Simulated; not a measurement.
**Pt on the Se site (Pt_Se) in monolayer 1H WSe2**

These are PBE, PAW (plane waves to 420 eV) values and carry that method's errors. Details: 48-site cell; 3×3×1 Γ-centred k-points; start: the Se site; no spin–orbit coupling; energies good to tenths of an eV.

Neighbours after relaxation, in Å: of the Pt atom: W 2.63, W 2.63, W 2.63.

Formation energies E_f are those of the neutral cell. Chemical conditions: Se-rich (Δμ(Se) = 0.00 eV, Δμ(Pt) = -1.20 eV, bounded by PtSe2 (P-3m1); only phases computed here count, gases as isolated molecules at 0 K); W-rich (Δμ(Se) = -0.84 eV, Δμ(Pt) = -0.52 eV, bounded by Pt2W (Immm); only phases computed here count, gases as isolated molecules at 0 K). Reference phases: Pt: fcc Pt, Se: trigonal Se.

```csv
charge,moment (μB),point group,largest move off a lattice site (Å),"E_f, Se-rich (eV)","E_f, W-rich (eV)"
0,not spin-polarised,C3v,0.07,3.77,2.26
```

Point groups are those of the whole cell at tolerances of 0.03 and 0.1 Å ("near" where only the looser one holds); none is given for unsettled states.
